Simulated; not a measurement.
**By hand: energy of the reaction between neutral defects in BAs (zinc blende, F-43m)**

We look at the energy of the reaction between neutral defects in BAs (zinc blende, F-43m). Reaction: cell B + Be (hcp) → cell A. The sign is products less reactants.

A: a supercell of 64 sites of BAs (zinc blende, F-43m) with Be on a B site (4 As at 2.14 Å); an odd number of electrons; spin state with PBE: no moments.

B: a supercell of 64 sites of BAs (zinc blende, F-43m) with one empty B site amid 4 As; an odd number of electrons; spin state with PBE: no moments.

With an odd number of electrons and no moments, both cells have partly filled levels, shared equally between the two spins. A spin-polarised state, above all of the vacancy, could lie lower and would shift the reaction energy.

The program with PAW potentials; structures come from PBE relaxations, nuclei static, no net charge. The program runs with its default PAW set. Other levels take these structures. The lattices are those relaxed with PBE, so at other levels the solids can be strained, which adds to the spread. Larger cells are relaxed from a start prepared with the learned potential CHGNet, on a coarser mesh till forces fall under 0.03 eV/Å, which some starts already meet. A dispersion term (D3(BJ), or D4 for r2SCAN) was computed beside these levels and is taken off wherever the name lacks it. The PAW files were made for PBE and serve at the other functionals too. Space groups of crystals are read within 0.01 Å.

Total energies of the cells in eV, at zero smearing width. They compare only within one column; the weights balance every element.

```tsv
cell	atoms	weight	PBE	PBEsol
A: BAs:Be_B	64	+1	-160323.89550	-158841.73731
B: BAs:V_B	63	−1	-160229.06467	-158749.17398
Be (hcp)	2	−1/2	-185.52910	-180.70121
```

PBE: (-160323.89550) − (-160229.06467) − 1/2 × (-185.52910) = -2.066 eV.

PBEsol: (-158841.73731) − (-158749.17398) − 1/2 × (-180.70121) = -2.213 eV.

What follows from the PBE value: Per mole of the reaction as written, -2.066 eV × 96.485 = -199.3 kJ.
